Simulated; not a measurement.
Input and output of a self-consistent single point for TiO2 (P1, 6 atoms in the cell) (unnamed code).

Method of the run: HSE06, PAW files made with PBE (plane waves; the unnamed code).

```xyz
6
Lattice="4.5998 0.0000 0.0000 0.0000 4.5998 0.0000 0.0000 0.0000 2.9592" Properties=species:S:1:pos:R:3 pbc="T T T"
Ti     2.2771     2.3099    -0.0078
Ti     0.0261     0.0098     1.4586
O      3.1816     3.2101     1.4879
O      1.3707     1.3929     1.4992
O      3.7324     0.8934     0.0213
O      0.9116     3.6835    -0.0205
```

Reference input (self-consistent single point, DFT, HSE06, plane waves, PAW files made with PBE): basis.ecutwfc = 30.9 Ry; kpoints.mp_grid.grid = 3 3 5; hamiltonian.xc = hse06; hamiltonian.pseudopotentials = {kind: paw} (the program's default PAW files); scf.occupations.method = fixed. This run's input differs from it in these lines:

Unnamed-code input:
```diff
@@ -13,3 +13,3 @@
 basis:
-  ecutwfc: 30.9 Ry
+  ecutwfc: 24.6 Ry
 kpoints:
```

The program printed (abridged):

```
   [... inner SCF lines left out ...]
SCF 1 stopped early in 8 iterations: F = -7276.837675 eV  dr2 = 7.99e-5
Functional: x = pbe(κ = 0.804, μ = 0.2195149727645171) + 0.25 (exact − pbe) at short range (hse, ω = 0.20786987370883472 Å⁻¹), c = pbe(β = 0.06672455060314922); HSE06 as pw.x's `hse` composes it (authors' and Libxc's form: `xc: wpbeh`)
Exchange kernel: α = 0.2500, screened, ω = 0.2079 Å⁻¹, Wigner–Seitz truncation, v(0) = 1018.2483 eV·Å³, q-mesh 3×3×5, nearest image of the exchange supercell L = 13.80 Å, pair-density grid 24×24×15, without the augmentation charges, whose exchange [...]
   [... lines left out ...]
hybrid outer 2: dexx = +4.336e-6 eV, tail = 9.32e-8 eV, Δε = 4.48e-3 eV (about 1.08e-4 eV left of the loop's levels), ΔF = 1.48e-2 eV/Å (tail 1.60e-3)
Exchange kernel: α = 0.2500, screened, ω = 0.2079 Å⁻¹, Wigner–Seitz truncation, v(0) = 1018.2483 eV·Å³, q-mesh 3×3×5, nearest image of the exchange supercell L = 13.80 Å, pair-density grid 24×24×15, without the augmentation charges, whose exchange [...]
SCF 4 converged in 2 iterations: F = -7275.426913 eV  dr2 = 1.54e-9
hybrid outer 3: dexx = +4.586e-9 eV, tail = 3.62e-9 eV, Δε = 3.42e-4 eV (about 7.55e-5 eV left of the loop's levels), ΔF = 1.43e-4 eV/Å (tail 2.80e-4)
hybrid SCF converged: 3 outer / 19 inner (+8 warm-up), last move |dexx| = 4.59e-9 eV, tail = 3.62e-9 eV
Stability not checked (fock_operator)
Free energy (F): -7275.426913 eV
Frozen-core exchange: fock
Internal energy: -7275.426913 eV  (E = F + TS)
E sigma→0 (E₀):  -7275.426913 eV
Fermi energy:    8.089792 eV
--- Forces (eV/Å), atoms counted from 1 ---
  atom   1  Ti     0.51972995     0.18646122    -0.02273861
  atom   2  Ti    -0.54144946     0.03045739    -0.00944845
  atom   3  O     -0.25154315    -0.48254988     0.02026646
  atom   4  O      0.58171501     0.24759294    -0.11308346
  atom   5  O     -0.18012599    -0.05021977    -0.17932577
  atom   6  O     -0.12832658     0.06827810     0.30432059
--- Stress (GPa, compression-positive) ---
       -3.048131       0.036628       0.591671
        0.036628      -3.264925      -0.318931
        0.591672      -0.318931      -4.245955
  P = ⅓ Tr σ = -3.5197 GPa (-35.197 kbar)
  The stress holds the Pulay correction. Without it, at fixed plane waves, as pw.x and ABINIT print it: P = -11.4671 GPa
```

The run converged, with 27 iterations in all over 4 SCF loops. Against the reference run the free energy rises by 59.6 meV/atom, the pressure goes from -3.38 to -3.52 GPa, the largest force moves little (0.634 to 0.642 eV/Å) and the gap on the mesh goes from 3.366 to 3.355 eV.

The starting cell comes from a database of computed structures (which also holds hypothetical and non-ambient phases and stackings), without a prior relaxation at this level. Its atoms were displaced at random from the sites of space group no. 136. The unnamed code's pressure includes its estimate of the finite-basis (Pulay) stress. Without the estimate this run gives -11.47 GPa. The cutoff lies below the one recommended for these files.

Cost on one core of a shared machine: roughly 50 s.
